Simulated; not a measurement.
Pressure series in Ga2O3

Start from Ga2O3 (space group C2/m, No. 12; a = 12.255 Å, b = 3.039 Å, c = 5.808 Å, α = γ = 90.00°, β = 103.81°).

Cell and atoms are relaxed at each pressure.

Computed with r2SCAN/PAW, spin-orbit coupling left out, earlier PAW set.

Notes on the quantities. enthalpy: H = E + PV relative to the base's energy.

| case | smallest direct gap | enthalpy | width of the top valence band | shortest interatomic distance |
|---|---|---|---|---|
| base | 3.07 eV | – | 0.69 eV | 1.833 Å |
| pressure −2 GPa | 2.97 eV | -0.13 eV/atom | 0.68 eV | 1.838 Å |
| pressure −1 GPa | 3.02 eV | -0.07 eV/atom | 0.69 eV | 1.836 Å |
| pressure 0.9 GPa | 3.11 eV | +0.06 eV/atom | 0.69 eV | 1.831 Å |
| pressure 2.1 GPa | 3.16 eV | +0.14 eV/atom | 0.70 eV | 1.828 Å |
| pressure 4.5 GPa | 3.26 eV | +0.29 eV/atom | 0.71 eV | 1.823 Å |
| pressure 9 GPa | 3.44 eV | +0.58 eV/atom | 0.73 eV | 1.814 Å |
| pressure 15 GPa | 3.67 eV | +0.95 eV/atom | 0.74 eV | 1.804 Å |
| pressure 22.5 GPa | 3.93 eV | +1.39 eV/atom | 0.58 eV | 1.814 Å |
| pressure 30 GPa | 4.13 eV | +1.81 eV/atom | 0.67 eV | 1.798 Å |

Load acts through the strain it causes; cell and atoms are relaxed under it. Whether these cells are dynamically stable was not tested. Between 15 and 22.5 GPa the relaxation jumps to a denser structure with the same space group: a falls from 11.81 to 10.69 Å and the volume from 9.76 to 9.13 Å³/atom. The rows at 22.5 and 30 GPa belong to that structure, so the breaks in band width and shortest distance there are not smooth compression of the starting phase. No other phases were set up for comparison, so the series does not give the stable phase at each pressure.
